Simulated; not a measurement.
Pd: biaxial strain −2.50 %, plane normal [001], relaxed out of plane

The reference is Pd in the fcc (Cu type) structure (space group Fm-3m, No. 225; a = 3.945 Å; relaxed with 0.1 eV smearing). Axes: x, y, z lie along the cube axes.

Now apply this change: compressive biaxial strain of 2.50 % in the plane normal to [001], as in epitaxy on a mismatched substrate; the out-of-plane cell vector and the atoms relax.

All numbers come from Kohn–Sham DFT with the PBE functional, run with PAW and 420 eV plane waves, scalar-relativistic without spin-orbit coupling. k-mesh 29×29×29 (Γ-centred); smearing 0.1 eV (Fermi–Dirac).

The volume per atom falls by 0.22 Å³ to 15.13 Å³ and the space group becomes I4/mmm (No. 139) (base: Fm-3m (No. 225)). The shortest interatomic distance falls by 0.070 Å, from 2.790 Å to 2.720 Å and the energy goes up by 9.4 meV/atom. The pressure (mean of the normal stresses, compression positive) goes from zero to 2.8 GPa and the band gap stays zero. The out-of-plane strain is +3.65 % and the ratio −ε⊥/ε∥ is 1.46. The mean in-plane stress (compression positive) amounts to +4.2 GPa.

Stability against distortions was not tested. All final runs are without spin polarisation.
